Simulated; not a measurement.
BaTe: response to strain

The reference is BaTe in the rock salt structure (space group Fm-3m, No. 225; a = 7.0644 Å).

Strains are applied to the cell and any free atomic positions relax.

Calculations: PBE, scalar-relativistic without spin-orbit coupling.

Notes on the quantities. energy relative to the base: free energy F.

| isotropic strain (%) | energy relative to the base (meV/atom) |
|---|---|
| -2.5 | 24.1 |
| -2 | 15.2 |
| -1.5 | ? |
| -1 | 3.7 |
| 0 | 0.0 |
| 1 | 3.4 |
| 1.5 | 7.6 |
| 2.5 | 20.3 |
| 3 | 28.8 |

Fit ΔE = Aε² + Bε³ (ε in %) to the rows shown and predict the withheld row.

Least squares on the printed values gives A = 3.56 and B = -0.12 meV/atom (largest residual 0.1 meV/atom); this predicts 8.4 meV/atom, and the run gives 8.4 meV/atom, in agreement.

No phonon test of stability was made.
